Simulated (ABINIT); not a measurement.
ABINIT run on zinc-blende InN (F-43m, 2 atoms in the cell; the stable phase is wurtzite): zone-centre phonon calculation.

Level of theory: LDA (PW92), norm-conserving pseudopotentials (PseudoDojo nc-sr-04 LDA standard) (plane waves; ABINIT).

Input as run:

```
# InN, PseudoDojo nc-sr-04 LDA standard
pp_dirpath "./"
pseudos "In.upf, N.upf"
acell 3*1.0
rprim
        -0.0000000000    4.6818909601    4.6818909601
         4.6818909601   -0.0000000000    4.6818909601
         4.6818909601    4.6818909601   -0.0000000000
natom 2
ntypat 2
znucl 49 7
typat 1 2
xred
         0.0000000000    0.0000000000    0.0000000000
         0.2500000000    0.2500000000    0.2500000000
ecut 42
occopt 3
tsmear 0.00367493
nband 14
kptopt 1
ngkpt 6 6 6
nshiftk 1
shiftk 0 0 0
istwfk *1
nstep 50
tolvrs1 1.0e-16
ndtset 2
prtwf1 1
getwfk2 1
kptopt2 2
nqpt2 1
qpt2 0 0 0
tolvrs2 1.0e-09
rfphon2 1
asr 0
prtvol 1
```

Output (repeated stretches shortened):

```
--- !BeginCycle
solver: {iscf: 7, nstep: 50, nline: 4, wfoptalg: 0, }
tolerances: {tolvrs: 1.00E-16, }
...

     iter   Etot(hartree)      deltaE(h)  residm     vres2
 ETOT  1  -76.286875036694    -7.629E+01 2.512E-01 9.782E+02
 ETOT  2  -76.392959571423    -1.061E-01 1.173E-02 1.150E+03
 ETOT  3  -76.612322721759    -2.194E-01 5.610E-03 6.643E+00
 ETOT  4  -76.613256642500    -9.339E-04 1.683E-03 8.385E-01
 ETOT  5  -76.613371053733    -1.144E-04 7.690E-04 1.118E-01
   [... 5 lines left out ...]
 ETOT 11  -76.613388085926    -8.100E-13 1.305E-05 8.712E-13
 ETOT 12  -76.613388085924     2.160E-12 8.701E-06 4.517E-14
 ETOT 13  -76.613388085926    -1.876E-12 3.398E-06 8.650E-15
 ETOT 14  -76.613388085928    -2.288E-12 2.271E-06 2.345E-17
 At SCF step   14       vres2   =  2.34E-17 < tolvrs=  1.00E-16 =>converged.

 Cartesian components of stress tensor (hartree/bohr^3)
  sigma(1 1)=  4.92431410E-05  sigma(3 2)=  0.00000000E+00
  sigma(2 2)=  4.92431410E-05  sigma(3 1)=  0.00000000E+00
  sigma(3 3)=  4.92431410E-05  sigma(2 1)=  0.00000000E+00

 ----iterations are completed or convergence reached----

 reduced coordinates (array xred) for    2 atoms
       0.000000000000      0.000000000000      0.000000000000
       0.250000000000      0.250000000000      0.250000000000
 cartesian forces (eV/Angstrom) at end:
    1     -0.00000000000000    -0.00000000000000    -0.00000000000000
    2     -0.00000000000000    -0.00000000000000    -0.00000000000000
 frms,max,avg= 0.0000000E+00 0.0000000E+00   0.000E+00  0.000E+00  0.000E+00 e/A
   [... lines left out ...]
 Fermi (or HOMO) energy (hartree) =   0.21278   Average Vxc (hartree)=  -0.42434
total_energy        : -7.66133880859283E+01
-Cartesian components of stress tensor (GPa)         [Pressure= -1.4488E+00 GPa]
 Unit cell volume ucvol=  2.0525506E+02 bohr^3
   [... lines left out ...]
   3    2   3    2         0.0999239847         0.0000000000

  Phonon wavevector (reduced coordinates) :  0.00000  0.00000  0.00000
 Phonon energies in Hartree :
   9.106234E-06  9.106234E-06  9.106235E-06  2.095462E-03  2.095462E-03
   2.095462E-03
 Phonon frequencies in cm-1    :
-  1.998587E+00  1.998587E+00  1.998587E+00  4.599008E+02  4.599008E+02
-  4.599008E+02

 Calculation completed.
```

The run converged in 14 iterations. 

Summary of the result:
| Item | Value |
|---|---|
| Free energy E − TS | -2084.76 eV |
| Fermi level (on the code's own zero) | 5.79 eV |
| Pressure | -1.45 GPa |
| Zone-centre frequencies (cm⁻¹; negative means imaginary; no sum rule applied; no electric-field response was computed, so the LO–TO splitting of this polar crystal is missing and the three optical modes come out equal) | 2, 2, 2, 460, 460, 460 |

The starting cell has typed, rounded lattice constants, without a prior relaxation at this level. Its lattice was rescaled by up to half a per cent.

Cost on one core of a shared machine: roughly 4 min.
